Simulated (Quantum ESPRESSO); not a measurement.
**Convergence study of the SCF threshold for GaAs (R3m, 2 atoms in the cell)**

```
CELL_PARAMETERS angstrom
      2.00757    -1.15907     3.27834
      0.00000     2.31814     3.27834
     -2.00757    -1.15907     3.27834
ATOMIC_POSITIONS crystal
  Ga 0.00508 0.00508 0.00508
  As 0.25000 0.25000 0.25000
```

Level of theory: PBEsol, PseudoDojo standard norm-conserving (PBESOL) pseudopotentials (plane waves; Quantum ESPRESSO).

Base settings: ecutwfc = 85 Ry; occupations = smearing; smearing = fd; degauss = 0.00147 Ry; potentials = {Ga: Ga.upf, As: As.upf}; K_POINTS = automatic 5 5 5 0 0 0; conv_thr = 1e-10 Ry; mixing_beta = 0.7.

The mesh stays at the base's, so the ladder's end is converged at best in this setting alone.

Only quantities that move along the ladder and can be compared are tabulated.

The count of work is k-points × plane waves × bands × iterations; it is no time. 

The starting cell has typed, rounded lattice constants, without a prior relaxation at this level. Its lattice was rescaled by up to half a per cent. One atom was moved a little off its site on purpose.

```tsv
conv_thr	free energy less the last step's (meV/atom)	pressure (GPa)	largest difference of a force vector from the last step's (eV/Å)	gap on the mesh (eV)	count of work / last
0.0073 Ry	0.90	0.18	0.020	0.272	0.25
0.00073 Ry	0.90	0.18	0.020	0.272	0.25
7.3e-05 Ry	0.02	-0.77	0.008	0.251	0.33
7.3e-06 Ry	0.00	-0.49	0.001	0.250	0.42
7.3e-07 Ry	0.00	-0.49	0.001	0.250	0.42
7.3e-08 Ry	0.00	-0.51	0.001	0.251	0.50
7.3e-09 Ry	0.00	-0.52	0.001	0.251	0.58
7.3e-10 Ry	0.00	-0.52	0.000	0.251	0.67
1e-10 Ry	0.00	-0.52	0.000	0.251	0.75
7.3e-12 Ry	0.00	-0.52	0.000	0.251	0.83
7.3e-14 Ry	0.00	-0.52	0.000	0.251	1.0
```

Coarsest conv_thr that holds the pressure within 0.2 GPa of the last step, with all finer ones: 7.3e-06 Ry, at 0.42 of the last step's count of work; the step before is off by 0.25 GPa.

Coarsest conv_thr that holds the free energy within 0.5 meV/atom of the last step, with all finer ones: 7.3e-05 Ry, at 0.33 of the last step's count of work; the step before is off by 0.90 meV/atom.

Coarsest conv_thr that holds the forces within 0.005 eV/Å of the last step, with all finer ones: 7.3e-06 Ry, at 0.42 of the last step's count of work; the step before is off by 0.008 eV/Å.

Two neighbours can agree and both be off: 0.0073 Ry and 0.00073 Ry differ by 0.00 GPa in the pressure, yet lie about 0.70 GPa from the last step.
